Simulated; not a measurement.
A computed series for GaSe: stacking variants

The reference is GaSe in the beta-GaS type structure (space group P6_3/mmc, No. 194; a = 3.769 Å, c = 15.960 Å; layered, stacked along the Cartesian z axis).

Each stacking is fully relaxed; a/√3 is a third of the long diagonal of a hexagonal layer's cell, and shifts in brackets are in units of the in-plane vectors.

Levels (PAW): PBE-D3(BJ) (420 eV, scalar-relativistic without spin-orbit coupling); HSE06 (420 eV, spin-orbit coupling left out); PBE+SOC (420 eV, spin-orbit coupling included); r2SCAN (500 eV, no SOC).

Band gaps by level, all at the geometries relaxed with PBE-D3(BJ):

```csv
case,PBE-D3(BJ),HSE06,PBE+SOC,r2SCAN
base,0.87 eV,1.74 eV,0.84 eV,1.36 eV
"one layer a cell, next layer not shifted, start P-6m2",1.25 eV,[?],1.23 eV,–
"two layers a cell, second shifted by a/√3 one way, start P-6m2",0.81 eV,[?],0.79 eV,1.30 eV
"one layer a cell, next layer shifted by a/√3 one way, start R3m",0.81 eV,1.67 eV,0.78 eV,1.30 eV
```

Task: Some entries are withheld; estimate them.

Result: 
- one layer a cell, next layer not shifted, start P-6m2, HSE06: 2.14 eV
- two layers a cell, second shifted by a/√3 one way, start P-6m2, HSE06: 1.68 eV

Single points use the geometry relaxed with PBE-D3(BJ). The hybrid gap comes from the SCF mesh plus the semilocal run's edge points and a few special points and is an upper bound. Differences between runs with and without spin-orbit coupling are approximate. No phonon test of stability was made.
